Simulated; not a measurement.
NH3 on the 1x1 (10-10) surface of wurtzite GaN (cut with top plane Ga + N), one in a 2x1 cell, energies for each (33.7 Å²). Energies are against NH3(g), without zero-point or thermal terms; each row is named by its start (#2, #3: further inequivalent places of a kind).

Host crystal: wurtzite GaN, with a band gap (PBE, scalar-relativistic without spin-orbit coupling).

The numbers are results of PBE with D3(BJ) dispersion (plane waves to 420 eV, PAW), not measurements.

Set-up: 36 atoms, 9.3 Å thick at the start under the adsorbate (thin: gaps and levels are the slab's own); mesh 3x4x1; 0.01 eV smearing; dipole correction on; 16 atoms held, the rest relaxed; each run with such symmetry as its start has; no spin, no spin-orbit, no U.

A negative adsorption energy means that the adsorbate is more stable on the surface than in its reference. Starts that drift may end in the same place. Heights count from the host atoms within 0.3 Å of the top one.

| starting site | E_ads (eV) | height (Å) | nearest host atom (Å) | bonded to | change of the vacuum step (eV) | lateral drift (Å) |
|---|---|---|---|---|---|---|
| top N | -1.46 | 1.67 | Ga 2.07 | Ga | -2.10 | 2.2 |
| top Ga | -1.46 | 1.68 | Ga 2.07 | Ga | -2.10 | 1.2 |
| top Ga #2 | -1.46 | 1.68 | Ga 2.07 | Ga | -2.09 | 2.3 |
| hollow Ga-Ga-N-N | -1.46 | 1.68 | Ga 2.07 | Ga | -2.10 | 2.5 |
| hollow beside Ga | -1.46 | 1.68 | Ga 2.07 | Ga | -2.11 | 1.2 |
